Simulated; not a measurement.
## BaBrF: response to strain

Consider BaBrF in the PbFCl type structure (space group P4/nmm, No. 129; a = 4.493 Å, c = 7.495 Å; a model cell). Axes: x, y, z lie along a, b, c of the conventional cell.

Strains are applied to the cell and any free atomic positions relax; under biaxial strain the out-of-plane vector relaxes too; under stress the whole cell relaxes.

Levels (PAW): PBE-D3(BJ) (420 eV, no SOC); PBEsol-D3(BJ) (420 eV, without spin-orbit coupling).

The base cell above is that of PBE-D3(BJ); each level relaxes its own structures.

| case | shift of the gap caused by the change, PBE-D3(BJ) | shift of the gap caused by the change, PBEsol-D3(BJ) |
|---|---|---|
| biaxial strain −0.27 %, plane normal [001], relaxed out of plane | -0.02 eV | -0.02 eV |
| isotropic strain −2.11 % | -0.12 eV | -0.16 eV |
| uniaxial strain ε_xx = +2.74 % | +0.03 eV | +0.05 eV |
| uniaxial strain ε_xx = +3.67 % | +0.04 eV | +0.07 eV |
| strain tensor (xx, yy, zz, yz, xz, xy) = (−2.06, +0.17, −0.10, +0.20, +0.47, −2.35) % | -0.10 eV | -0.14 eV |
| tensor shear ε_xz = +2.84 % | -0.10 eV | -0.12 eV |
| strain tensor (xx, yy, zz, yz, xz, xy) = (+0.68, −2.15, −1.18, +0.69, +0.12, +0.49) % | -0.09 eV | -0.11 eV |
| uniaxial stress, 5 GPa compression along x | -0.48 eV | -0.50 eV |

The two levels differ by at most about 0.04 eV. Near ties aside, they put the cases in the same order.

Beyond what the load breaks, stability against distortions was not tested.
